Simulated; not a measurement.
The starting structures come from a database of crystals and need not be the phases stable at ambient conditions.

 Where the default PAW files enter, the runs use the earlier of the program's two default sets.

**Evanescent states of SrHfN2 (R-3m, not sure to be the ambient phase, 4 atoms a cell, 14.4 Å³ an atom, -2 GPa at this level) along the normal of (110)**

Level of theory: r2SCAN (plane waves, PAW).

The gap is the functional's own, uncorrected, and κ follows it; spin-orbit coupling is left out. Mid-gap values are interpolated between the computed energies.

Energies count from the valence-band top; κ is the least over a 6×6 mesh across the current.

| E (eV) | κ (1/Å) | where |
|---|---|---|
| 0.03 | 0.037 | Γ |
| 0.07 | 0.063 | Γ |
| 0.12 | 0.081 | Γ |
| 0.17 | … | Γ |
| 0.23 | … | Γ |
| 0.28 | … | Γ |
| 0.33 | … | Γ |
| 0.38 | … | Γ |
| 0.42 | … | Γ |
| 0.47 | … | Γ |
| 0.53 | 0.079 | Γ |
| 0.57 | 0.063 | Γ |
| 0.62 | 0.039 | Γ |

Complete the blanks.


- 0.17, κ (1/Å): 0.095
- 0.23, κ (1/Å): 0.107
- 0.28, κ (1/Å): 0.117
- 0.33, κ (1/Å): 0.116
- 0.38, κ (1/Å): 0.109
- 0.42, κ (1/Å): 0.101
- 0.47, κ (1/Å): 0.091
